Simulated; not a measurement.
We consider cubic perovskite KNiF3, described by HSE06 (PAW).

Run with plane-wave cutoff 460 eV, 6×6×6 k mesh, Fermi–Dirac smearing 0.01 eV, spin-polarised with parallel moments, scalar-relativistic PAW data made under PBE.

The cell is scaled about its equilibrium volume:

```json
[
 {"V (Å³/atom)": "12.496", "P (GPa)": "4.83", "direct gap at Γ (eV)": "6.567", "smallest gap on the k mesh (eV)": "5.181"},
 {"V (Å³/atom)": "12.825", "P (GPa)": "2.29", "direct gap at Γ (eV)": "6.536", "smallest gap on the k mesh (eV)": "5.223"},
 {"V (Å³/atom)": "13.154", "P (GPa)": "0.09", "direct gap at Γ (eV)": "6.507", "smallest gap on the k mesh (eV)": "5.258"},
 {"V (Å³/atom)": "13.313", "P (GPa)": "-0.87", "direct gap at Γ (eV)": "6.494", "smallest gap on the k mesh (eV)": "5.273"},
 {"V (Å³/atom)": "13.483", "P (GPa)": "-1.82", "direct gap at Γ (eV)": "6.481", "smallest gap on the k mesh (eV)": "5.287"},
 {"V (Å³/atom)": "13.811", "P (GPa)": "-3.48", "direct gap at Γ (eV)": "6.457", "smallest gap on the k mesh (eV)": "5.310"}
]
```

The fundamental gap (5.26 eV at the equilibrium volume, on the SCF mesh) lies elsewhere than Γ–Γ.

Note: the parallel (ferromagnetic) order was assumed, whereas real KNiF3 orders as a G-type antiferromagnet, so these gaps and pressures are not those of its magnetic ground state. The cubic symmetry was held at every volume.
